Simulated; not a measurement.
Consider the energy of one form of C over another. The value is E(A) − E(B), in meV per atom.

A: C (P-62c), 28 atoms in the cell; this is a structure built by hand that this text hasn't matched to a measured one, k-point mesh 6×6×5 on the run's own vectors.
```
CELL_PARAMETERS angstrom
      6.52076     0.00000     0.00000
     -3.26038     5.64715     0.00000
      0.00000     0.00000     6.87079
ATOMIC_POSITIONS crystal
  C  0.00000 0.00000 0.25000
  C  0.19040 0.23810 0.25000
  C  0.14283 0.42855 0.25000
  C  0.33333 0.66667 0.25000
  C  0.28572 0.85717 0.25000
  C  0.47624 0.09527 0.25000
  C  0.42858 0.28580 0.25000
  C  0.61903 0.52376 0.25000
  C  0.57145 0.71428 0.25000
  C  0.76190 0.95231 0.25000
  C  0.71420 0.14278 0.25000
  C  0.90473 0.38097 0.25000
  C  0.85722 0.57142 0.25000
  C  0.04769 0.80960 0.25000
  C  0.14278 0.71420 0.75000
  C  0.38097 0.90473 0.75000
  C  0.42855 0.14283 0.75000
  C  0.66667 0.33333 0.75000
  C  0.71428 0.57145 0.75000
  C  0.95231 0.76190 0.75000
  C  0.00000 0.00000 0.75000
  C  0.23810 0.19040 0.75000
  C  0.28580 0.42858 0.75000
  C  0.52376 0.61903 0.75000
  C  0.57142 0.85722 0.75000
  C  0.80960 0.04769 0.75000
  C  0.85717 0.28572 0.75000
  C  0.09527 0.47624 0.75000
```

B: C (graphite, P6₃/mmc), 4 atoms in the cell, k-point mesh 18×18×6 on the run's own vectors.
```yaml
crystal:
  lattice:
    - [2.46501, 0.00000, 0.00000]
    - [-1.23251, 2.13476, 0.00000]
    - [0.00000, 0.00000, 6.74110]
  atoms:
    - { symbol: C, position: [0.00000, 0.00000, 0.25000] }
    - { symbol: C, position: [0.00000, 0.00000, 0.75000] }
    - { symbol: C, position: [0.33333, 0.66667, 0.25000] }
    - { symbol: C, position: [0.66667, 0.33333, 0.75000] }
```

Computed with an electronic-structure code (plane waves, PAW), its PAW set soft_1, cutoff 420 eV, 500 eV for r2SCAN. The structures are at rest with PBE+D3(BJ); other levels are single points on them. Neutral cells; Fermi-Dirac smearing of at most 0.05 eV in the solids, energies taken to zero width. The lattices are those relaxed with PBE+D3(BJ), so at other levels the solids can be strained, which adds to the spread. Larger cells are relaxed from a start prepared with the learned potential CHGNet, on a coarser mesh till forces fall under 0.03 eV/Å, which some starts already meet. A dispersion term (D3(BJ), or D4 for r2SCAN) was computed beside these levels and is taken off wherever the name lacks it. Static lattices, no vibrational contributions. The structures are the rest points that the relaxations reached, not proven lowest.

**Question.** Estimate the value that r2SCAN+D4 returns for this input.

**Answer.** 4 meV/atom for A less B, too close to call.

**Question.** List the value at the remaining levels and say how far they part.

**Answer.** 
```csv
Level,value (meV/atom),less r2SCAN+D4
PBE,0,-4
PBE+D3(BJ),4,0
```

The levels span 4 meV/atom. PBE and PBE+D3(BJ) differ here only by the dispersion term, which favours B; without it, PBE hardly tells the two forms apart.

The program is an electronic-structure code.
